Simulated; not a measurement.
Band offsets of HgTe less CdTe at a (111) junction, both in the zinc blende type on the lattice of CdTe, plain interfaces, from a 5/10 superlattice relaxed at PBE. Every level ran on that geometry; hybrids on coarser meshes.

Values marked by level come from PBE (plane waves to 420 eV, PAW); HSE06 (plane waves to 420 eV, PAW); HSE06 with spin-orbit coupling (plane waves to 420 eV, PAW). Geometries and values that name no level are of the first. Values not marked SOC have no spin–orbit coupling. Its k-point mesh 9×9×1, Fermi–Dirac width 0.01 eV. HSE06 ran on meshes of its own (6×6×2, 6×6×1); its edges and gaps are taken over the mesh and over extra points off it, mostly where PBE has its edges.

```json
[
 {"level": "HSE06", "valence offset (eV)": "+0.52", "conduction offset (eV)": "–", "alignment": "–"},
 {"level": "HSE06+SOC", "valence offset (eV)": "+0.43", "conduction offset (eV)": "–", "alignment": "–"}
]
```

Why is there no PBE row?

PBE closes the gap, or all but closes it, in a layer or in the superlattice, so band counts don't tell its edges and its line-up can't be trusted.
